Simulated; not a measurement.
# Mn4N: tensor shear ε_xz = +3.99 %

The reference is Mn4N (space group Pm-3m, No. 221; a = 3.686 Å; ferrimagnetic; a cell from a computed database, its experimental status unchecked). Axes: x, y, z lie along the cube axes.

Modification: a pure shear with ε_xz = ε_zx = 0.0399, atoms relaxed at fixed cell.

All numbers come from PBEsol/PAW, scalar-relativistic without spin-orbit coupling. Γ-centred 13×13×13 mesh, Fermi–Dirac width 0.05 eV.

The shortest interatomic distance is still 3.482 bohr and the energy rises by 28 meV/atom. The pressure (mean of the normal stresses, compression positive) goes from zero to 1.5 GPa and the band gap stays zero. The magnetic state stays ferrimagnetic and the largest site moment goes from 2.98 to 2.95 μB. The stress (xx, yy, zz, yz, xz, xy; compression positive) amounts to (2.2, 0.1, 2.2, 0.0, -11.3, 0.0) GPa (rough).

The magnetic state is the one reached from the starting moments; the real material's order can differ, and small cells can't hold many antiferromagnetic ones. Without a gap, meshes like the base's 13×13×13 leave anisotropic stresses uncertain by several tenths of a GPa, and small strain energies with them. The change is an imposed strain. Stability against distortions was not tested. Seeded moments were not kept for the base.
